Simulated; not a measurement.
Levels about the gap of amorphous Si$_{30}$N$_{44}$Ge$_{3}$ (77 atoms in a cell of 884 Å³, 3.15 g/cm³; zone centre alone, so wide bands show as single levels with stretches between that a denser mesh fills), at the geometry that PBE relaxed, where it gives -1.2 GPa on a denser mesh. The participation number counts the atoms over which a state spreads; weights are charges in smoothed Voronoi cells. The levels come from a single point, so bond lengths are those of that geometry. Method of the levels: PBE, scalar-relativistic without spin-orbit coupling. Sampling: the zone centre alone; Fermi-Dirac width 0.02 eV; no spin polarisation.

It comes from a melt-quench run on a machine-learned potential (CHGNet), relaxed afterwards by DFT. N atoms were pushed apart under 1.9 Å during the dynamics, to hinder bonds among them. The hot cell started wider than the set density and was brought back towards it in steps. It is the lowest in DFT energy of 2 quenches. It is a model cell: composition and starting density were chosen by hand, and all elements were melted together. No dispersion term was used. Its density started from a set value of 3.15 and ended at 3.15 g/cm³. The simulated quench (nominally 300 K/ps over its main leg) is rapid and tends to freeze in more defects than a deposited or slowly cooled glass has. Values belong to this one cell and scatter from quench to quench. The volume was held where the preparation left it and the shape relaxed, at a PBE pressure of -1.2 GPa (tension). Stress components on the final sampling reach 1.3 GPa.

```csv
"E - E(highest filled), eV",filling,participation number,largest on,weight N,weight Si,weight Ge
-0.90,filled,25.0,"N, 3 neighbours",0.88,0.10,0.02
-0.79,filled,21.9,"N, 3 neighbours",0.85,0.09,0.07
-0.62,filled,11.1,"N, 3 neighbours",0.89,0.09,0.01
-0.57,filled,10.0,"N, 3 neighbours",0.90,0.09,0.00
-0.52,filled,16.7,"N, 3 neighbours",0.91,0.08,0.01
-0.27,filled,10.3,"N, 3 neighbours",0.74,0.10,0.16
0.00,filled,10.5,"N, 3 neighbours",0.77,0.10,0.13
2.00,empty,13.0,"Si, 4 neighbours",0.48,0.45,0.07
2.38,empty,18.7,"Si, 4 neighbours",0.47,0.44,0.09
2.92,empty,16.4,"Si, 4 neighbours",0.48,0.44,0.08
3.11,empty,27.0,"Si, 4 neighbours",0.43,0.52,0.05
3.28,empty,31.2,"Si, 4 neighbours",0.45,0.52,0.03
3.57,empty,38.4,"Si, 4 neighbours",0.49,0.38,0.14
3.64,empty,31.6,"Ge, 4 neighbours",0.47,0.35,0.18
```

Least spread among these is the filled level at -0.57 eV, which still covers about 10 atoms. Its largest share is on a N atom, which has 3 neighbours (Si 1.76 Å, Si 1.80 Å, Si 1.80 Å).
